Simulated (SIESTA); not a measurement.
# Short convergence ladders for CuZn (P4mm, 2 atoms in the cell)

```yaml
crystal:
  lattice:
    - [2.94115, 0.00000, 0.00000]
    - [0.00000, 2.94115, 0.00000]
    - [0.00000, 0.00000, 2.94115]
  atoms:
    - { symbol: Zn, position: [0.50000, 0.50000, 0.51700] }
    - { symbol: Cu, position: [0.00000, 0.00000, 0.00000] }
```

Base method: GGA PBE, numerical atomic orbitals DZP, PseudoDojo PBE standard norm-conserving potentials (rewritten from UPF to PSML) (SIESTA).

Base settings: XC.functional = GGA; XC.authors = PBE; potentials = PseudoDojo PBE standard; PAO.BasisSize = DZP; PAO.EnergyShift = 0.005 Ry; MeshCutoff = 400 Ry; kgrid.MonkhorstPack = 5 5 5; OccupationFunction = MP; OccupationMPOrder = 0; ElectronicTemperature = 0.1 eV.

Core times come from one kind of shared machine, to one figure; runs under 30 s give none.

**Shifted k-point meshes**

Only quantities that move along the ladder and can be compared are tabulated.

```csv
kgrid.MonkhorstPack,free energy less the last step's (meV/atom),pressure (GPa),largest difference of a force vector from the last step's (eV/Å),core time / last (rough)
2 2 2 shifted by 0.5 0.5 0.5,1295.85,12.40,0.033,–
4 4 4 shifted by 0.5 0.5 0.5,107.76,2.10,0.004,–
6 6 6 shifted by 0.5 0.5 0.5,-33.95,0.03,0.002,–
8 8 8 shifted by 0.5 0.5 0.5,8.68,0.22,0.003,–
10 10 10 shifted by 0.5 0.5 0.5,2.80,0.20,0.001,–
12 12 12 shifted by 0.5 0.5 0.5,-2.74,0.04,0.002,–
14 14 14 shifted by 0.5 0.5 0.5,1.98,0.29,0.001,0.3
18 18 18 shifted by 0.5 0.5 0.5,0.78,0.17,0.002,0.6
20 20 20 shifted by 0.5 0.5 0.5,0.00,0.19,0.000,1
```

Coarsest kgrid.MonkhorstPack that holds the pressure within 0.2 GPa of the last step, with all finer ones: 6 6 6 shifted by 0.5 0.5 0.5; the step before is off by 1.9 GPa.

Coarsest kgrid.MonkhorstPack that holds the free energy within 5 meV/atom of the last step, with all finer ones: 10 10 10 shifted by 0.5 0.5 0.5; the step before is off by 8.7 meV/atom.

Coarsest kgrid.MonkhorstPack that holds the forces within 0.02 eV/Å of the last step, with all finer ones: 4 4 4 shifted by 0.5 0.5 0.5; the step before is off by 0.033 eV/Å.

**The width of Fermi-Dirac smearing**

In this ladder: kgrid.MonkhorstPack = 8 8 8; OccupationFunction = FD; OccupationMPOrder = default.

Narrow widths need finer meshes than wide ones, so the last steps can hold mesh noise.

Only quantities that move along the ladder and can be compared are tabulated; pressure and forces are left out, as mesh noise rules them at narrow widths.

| ElectronicTemperature | free energy less the last step's (meV/atom) |
|---|---|
| 1 eV | -479.31 |
| 0.5 eV | -97.71 |
| 0.3 eV | -34.80 |
| 0.2 eV | -16.02 |
| 0.1 eV | -3.75 |
| 0.05 eV | 0.00 |

Widest ElectronicTemperature that holds the free energy within 5 meV/atom: not settled: the last two steps still differ by 3.8 meV/atom, over half the tolerance, so the ladder does not show it.

**The SCF threshold**

In this ladder: SCF.DM.Tolerance = default; SCF.DM.Converge = false; SCF.H.Converge = false; SCF.FreeE.Converge = true.

The mesh stays at the base's, so the ladder's end is converged at best in this setting alone.

Only quantities that move along the ladder and can be compared are tabulated.

```csv
SCF.FreeE.Tolerance,free energy less the last step's (meV/atom),pressure (GPa)
1.0E-01 eV,3.66,1.47
1.0E-02 eV,3.66,1.47
1.0E-03 eV,0.00,1.01
1.0E-04 eV,0.00,1.01
1.0E-05 eV,0.00,1.00
1.0E-06 eV,0.00,0.99
1.0E-07 eV,0.00,0.99
1.0E-08 eV,0.00,0.99
1.0E-10 eV,0.00,0.99
```

Coarsest SCF.FreeE.Tolerance that holds the pressure within 0.2 GPa of the last step, with all finer ones: 1.0E-03 eV; the step before is off by 0.48 GPa.

Coarsest SCF.FreeE.Tolerance that holds the free energy within 1 meV/atom of the last step, with all finer ones: 1.0E-03 eV; the step before is off by 3.7 meV/atom.

Two neighbours can agree and both be off: 1.0E-01 eV and 1.0E-02 eV differ by 0.00 meV/atom in the free energy, yet lie about 3.7 meV/atom from the last step.

On the base run: the starting cell has typed, rounded lattice constants, without a prior relaxation at this level. Its lattice was rescaled by up to half a per cent. One atom was moved a little off its site on purpose. Spin polarisation is off. Values carry the incompleteness of an atom-centred basis. Without a gap this mesh is coarse (it stands for a supercell whose shortest vector is 15 Å).

Left out of this page: 2 runs of the series outside the window shown, repeating another row's setting, or not comparable; 1 run of the series failed or unconverged.
